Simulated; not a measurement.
```
CELL_PARAMETERS angstrom
      0.00000    -5.67275     0.00087
     -4.61572     2.83714    -5.04038
      4.61572     2.83714    -5.04038
ATOMIC_POSITIONS crystal
  Ge 0.21318 0.19419 0.53991
  Si 0.70796 0.68107 0.03773
  Si 0.27169 0.29785 0.93939
  Ge 0.76074 0.77938 0.43638
  Si 0.20796 0.53773 0.18107
  Ge 0.71318 0.03991 0.69419
  Ge 0.26074 0.93638 0.27938
  Si 0.77169 0.43939 0.79785
  N  0.05956 0.97828 0.39972
  N  0.56801 0.47525 0.90691
  N  0.55524 0.64366 0.21604
  N  0.07673 0.16468 0.73631
  N  0.06801 0.40691 0.97525
  N  0.55956 0.89972 0.47828
  N  0.57673 0.23631 0.66468
  N  0.05524 0.71604 0.14366
  O  0.66877 0.88425 0.90805
  O  0.16877 0.40805 0.38425
  O  0.87540 0.63735 0.65814
  O  0.37540 0.15814 0.13735
```

Methods: PBE (plane waves to 420 eV, PAW); PBE with spin-orbit coupling (plane waves to 420 eV, PAW); HSE06 (plane waves to 420 eV, PAW). Geometries and values that name no level are of the first. Values not marked SOC have no spin–orbit coupling; PBE gaps are too small against experiment. Its k-point mesh 5×4×4, Fermi–Dirac width 0.01 eV. HSE06 ran on meshes of its own (3×3×3); its edges and gaps are taken over the mesh and over extra points off it, mostly where PBE has its edges.

### Question
Give the composition and order of this alloy cell, and its volume, bond lengths and gap.

### Answer
A 20-atom cell of (Si,Ge)2N2O started in the sinoite (Si2N2O type) structure, site fractions Si 0.500, Ge 0.500, short-range order +0.14 in the first shell of the mixed sites (0 is random, a negative value favours unlike neighbours), space group Cc at the end.
- volume per atom: 13.20 Å³
- Ge–N bonds: 1.836 Å on average, from 1.831 to 1.843 (12)
- N–Si bonds: 1.750 Å on average, from 1.732 to 1.761 (12)
- Ge–O bonds: 1.779 Å on average, from 1.778 to 1.780 (4)
- O–Si bonds: 1.640 Å on average, from 1.638 to 1.641 (4)
- PBE gap over the mesh and listed points off it: 3.52 eV
- HSE06 gap (3×3×3 mesh): 5.07 eV
- PBE+SOC gap over the mesh and listed points off it: 3.52 eV
